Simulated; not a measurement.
Terminations of the (113) surface of germanium, measured from the surface '1 pair of surface atoms bonded, H on every dangling bond'. Atoms come from or go to: Br: ½ Br2(g), Cl: ½ Cl2(g), Ge: germanium, H: ½ H2(g), N: ½ N2(g), P: black phosphorus, S: ⅛ S8(g), Si: silicon. ΔE is the energy of forming the row's surface from that one (negative: more stable at these reservoirs); the vacuum level's shift is aligned on the shared bottom. No zero-point or thermal terms. These are constructed structures in small cells; real faces may alloy, dewet or reconstruct in larger ones, and not all known structures of the face are among them. Slabs of about 14 Å with all that they carry, Fermi-Dirac smearing of 0.025 eV. Bottom of the slabs: built like the top, H on every dangling bond, free. Relaxed from the named starts with such symmetry as they have, on meshes of like density; energies extrapolated to zero smearing; no spin-orbit coupling, no U. Spin-polarised runs, if any, are marked in brackets, and their order is one that fits the cell; the others ran without spin. Where a second, spin-polarised start was run, the lower counts. A dash marks a value that is undefined for that row (no clear gap, or no work function of a gapped slab) or was not read reliably on its mesh.

Level of theory: PBE (plane waves to 420 eV, PAW).

```tsv
surface	atoms added per 1x1	ΔE per 1x1 (eV)	slab gap (eV)	shift of the vacuum level (eV)	work function (eV)
1 pair of surface atoms bonded, P on one of 4 surface atoms, no caps [spin start, no net moment]	-0.5 Ge, -2 H, +0.5 P	0.72	–	0.08	4.27
1 pair of surface atoms bonded, one H, on a one-bond Ge at depth 0.4 Å [spin start, no net moment]	-1.5 H	0.78	–	0.08	4.54
1 pair of surface atoms bonded, SH on every dangling bond (like top atoms buckled by 0.5 Å)	+2 S	-1.26	0.75	0.74	–
1 pair of surface atoms bonded, Cl on a paired Ge at depth 0.0 Å, H on the other 3 dangling bonds	+0.5 Cl, -0.5 H	-0.75	___	0.63	–
1 pair of surface atoms bonded, Br on every dangling bond	+2 Br, -2 H	___	0.72	1.22	–
1 pair of surface atoms bonded, H on 3 of 4 dangling bonds, none on a one-bond Ge at depth 0.4 Å [spin, 1.0 μB a cell]	-0.5 H	___	–	0.07	–
1 pair of surface atoms bonded, NH2 on every dangling bond (like top atoms buckled by 0.5 Å)	+2 H, +2 N	-1.51	0.78	-0.43	–
1 pair of surface atoms bonded, H on a paired Ge at depth 0.0 Å, Cl on the other 3 dangling bonds	+1.5 Cl, -1.5 H	-2.12	0.73	1.36	–
1 pair of surface atoms bonded, H on both atoms of one pair (paired Ge at depth 0.0 Å) alone	-1 H	0.58	0.28	0.10	–
1 pair of surface atoms bonded, Si on one of 4 atoms under the surface, H on every dangling bond	-0.5 Ge, +0.5 Si	0.05	0.78	0.00	–
1 pair of surface atoms bonded, Si on one of 4 surface atoms, no caps	-0.5 Ge, -2 H, +0.5 Si	1.00	___	0.12	–
1 pair of surface atoms bonded, H on every dangling bond	none	0.00	0.75	0.00	–
```

Question: Fill in the missing entries.

Answer: 
- 1 pair of surface atoms bonded, Cl on a paired Ge at depth 0.0 Å, H on the other 3 dangling bonds, slab gap (eV): 0.77
- 1 pair of surface atoms bonded, Br on every dangling bond, ΔE per 1x1 (eV): -2.13
- 1 pair of surface atoms bonded, H on 3 of 4 dangling bonds, none on a one-bond Ge at depth 0.4 Å [spin, 1.0 μB a cell], ΔE per 1x1 (eV): 0.35
- 1 pair of surface atoms bonded, Si on one of 4 surface atoms, no caps, slab gap (eV): 0.39
